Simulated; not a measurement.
```xyz
40
Lattice="3.6700 0.0000 0.0000 -1.8350 3.1783 0.0000 0.0000 0.0000 54.5310" Properties=species:S:1:pos:R:3 pbc="T T T"
Zn     0.0000     2.1188     0.1006
O      0.0000     2.1188     2.0845
Zn     1.8350     1.0594     2.3270
O      1.8350     1.0594     4.3201
Zn     0.0000     2.1188     4.5710
O      0.0000     2.1188     6.5631
Zn     1.8350     1.0594     6.8098
O      1.8350     1.0594     8.7981
Zn     0.0000     2.1188     9.0709
O      0.0000     2.1188    11.0797
Cd     1.8350     1.0594    11.6353
O      1.8350     1.0594    13.9037
Cd     0.0000     2.1188    14.5303
O      0.0000     2.1188    16.7811
Cd     1.8350     1.0594    17.4221
O      1.8350     1.0594    19.6685
Cd     0.0000     2.1188    20.3137
O      0.0000     2.1188    22.5592
Cd     1.8350     1.0594    23.2048
O      1.8350     1.0594    25.4504
Cd     0.0000     2.1188    26.0955
O      0.0000     2.1188    28.3414
Cd     1.8350     1.0594    28.9858
O      1.8350     1.0594    31.2323
Cd     0.0000     2.1188    31.8756
O      0.0000     2.1188    34.1228
Cd     1.8350     1.0594    34.7646
O      1.8350     1.0594    37.0130
Cd     0.0000     2.1188    37.6525
O      0.0000     2.1188    39.9026
Cd     1.8350     1.0594    40.5385
O      1.8350     1.0594    42.7915
Cd     0.0000     2.1188    43.4216
O      0.0000     2.1188    45.6794
Cd     1.8350     1.0594    46.2996
O      1.8350     1.0594    48.5656
Cd     0.0000     2.1188    49.1685
O      0.0000     2.1188    51.4487
Cd     1.8350     1.0594    52.0231
O      1.8350     1.0594    54.3243
```

Calculation: PBE (plane waves to 420 eV, PAW). No spin–orbit coupling; PBE gaps are too small against experiment. Its k-point mesh 12×12×1, Fermi–Dirac width 0.01 eV.

**Question.** This cell holds two materials in layers. Name them, and give its gap.

**Answer.** A (0001) superlattice of 5 layers of ZnO and 15 of CdO (both started in the wurtzite type; the strongly stretched ZnO has relaxed to nearly flat layers), in-plane lattice that of CdO; the cell holds Zn5O20Cd15 (CdO held in this type, which need not be the stable form).
| Quantity | Value |
|---|---|
| strain of bulk ZnO held on this lattice, in plane and along the normal | +11.91 %, then -20.01 % |
| PBE gap of the superlattice over the mesh and listed points off it | under 0.05 eV, a closing that PBE's small gaps can cause |
